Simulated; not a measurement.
# Pressure series in Li2O2

Take Li2O2 (space group P6_3/mmc, No. 194; a = 3.123 Å, c = 7.565 Å; with O–O pairs, as in a peroxide) as the base.

Cell and atoms are relaxed at each pressure.

Levels (PAW): PBEsol (420 eV, no spin-orbit coupling); HSE06 (420 eV, no spin-orbit coupling).

Band gaps by level, all at the geometries relaxed with PBEsol:

```csv
case,PBEsol,HSE06
base,2.20 eV,4.51 eV
pressure −2 GPa,2.16 eV,4.45 eV
pressure −1 GPa,2.18 eV,4.48 eV
pressure 0.7 GPa,2.21 eV,4.53 eV
pressure 1.5 GPa,2.23 eV,…
pressure 3 GPa,2.25 eV,…
pressure 5 GPa,2.28 eV,…
pressure 10 GPa,2.34 eV,4.72 eV
```

Task: Complete the table.

Result: 
- pressure 1.5 GPa, HSE06: 4.55 eV
- pressure 3 GPa, HSE06: 4.58 eV
- pressure 5 GPa, HSE06: 4.63 eV

Single points use the geometry relaxed with PBEsol. HSE06 gaps are upper bounds (no full band path). Load acts through the strain it causes; cell and atoms are relaxed under it. Stability against distortions was not tested. No other phases were tried under pressure.
